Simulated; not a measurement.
Take NaNbO3 in the cubic perovskite structure (space group Pm-3m, No. 221; a = 3.9483 Å; a model cell) as the base.

Computed with r2SCAN, scalar-relativistic without spin-orbit coupling.

One change was made to it. Results:

```tsv
quantity	base	after
volume per atom	12.31 Å³	10.11 Å³
band gap	2.09 eV	2.57 eV
width of the top valence band	1.09 eV	1.34 eV
gap character	indirect, R → Γ	indirect, R → Γ
```

Task: Which of these changes matches the shifts?
A) pressure −2 GPa
B) pressure 60 GPa
C) pressure 30 GPa
D) pressure 4.2 GPa

Result: B, pressure 60 GPa. For comparison, the band gap in the other runs: pressure 4.2 GPa gives 2.14 eV; pressure 30 GPa gives 2.38 eV; pressure −2 GPa gives 2.06 eV.

Load acts through the strain it causes; cell and atoms are relaxed under it. Stability against distortions was not tested. Competing high-pressure phases were not computed. Many cubic perovskites are stable only at high temperature; tilts and polar distortions were not tested.
